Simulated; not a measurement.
# A computed series for ZrC: response to strain

Consider ZrC in the rock salt structure (space group Fm-3m, No. 225; a = 4.6691 Å; relaxed with 0.1 eV smearing). Axes: x, y, z lie along the cube axes.

Strains are applied to the cell and any free atomic positions relax.

Level of theory: Kohn–Sham DFT with the PBEsol functional, run with PAW and 420 eV plane waves, no SOC.

Candidates:
(a) tensor shear ε_xy = +0.29 %
(b) tensor shear ε_xy = +1.71 %
(c) tensor shear ε_xy = +0.86 %
(d) tensor shear ε_xy = +1.43 %

Notes on the quantities. energy relative to the base: free energy F.

### Question
Order them by energy relative to the base, lowest first.

### Answer
(a) tensor shear ε_xy = +0.29 % (+0.2 meV/atom), (c) tensor shear ε_xy = +0.86 % (+1.8 meV/atom), (d) tensor shear ε_xy = +1.43 % (+5.1 meV/atom), (b) tensor shear ε_xy = +1.71 % (+7.2 meV/atom)

Whether these cells are dynamically stable was not tested. All final runs are without spin polarisation.
